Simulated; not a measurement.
Consider InAs in the zinc blende structure (space group F-43m, No. 216).

```yaml
crystal:
  lattice:
    - [0.00000, 3.05478, 3.05478]
    - [3.05478, 0.00000, 3.05478]
    - [3.05478, 3.05478, 0.00000]
  atoms:
    - { symbol: In, position: [0.00000, 0.00000, 0.00000] }
    - { symbol: As, position: [0.25000, 0.25000, 0.25000] }
```

Cartesian axes are those of the cell as printed.

All numbers come from r2SCAN (PAW, no SOC).

Base values:

The pressure is 0.00 GPa and the valley order is Γ 0.08 eV; L along ⟨111⟩ 1.25 eV.

It is then changed as follows: uniaxial strain ε_zz = −2.00 %, all other strain components held at zero, atoms relaxed at fixed cell.

Task: Estimate the effect on the pressure.

Result: The pressure (mean of the normal stresses, compression positive) goes from zero to 1.20 GPa.

Task: How does this affect the valley order?

Result: The valley order (the lowest conduction-band minima on the path, energy above the VBM, named in the base's zone) changes from Γ 0.08 eV; L along ⟨111⟩ 1.25 eV to Γ 0.12 eV; L along ⟨111⟩ 1.23 eV. All four L valleys stay equivalent under strain along z.

The levels and masses belong to the bands next to the band gap. No phonon test of stability was made.
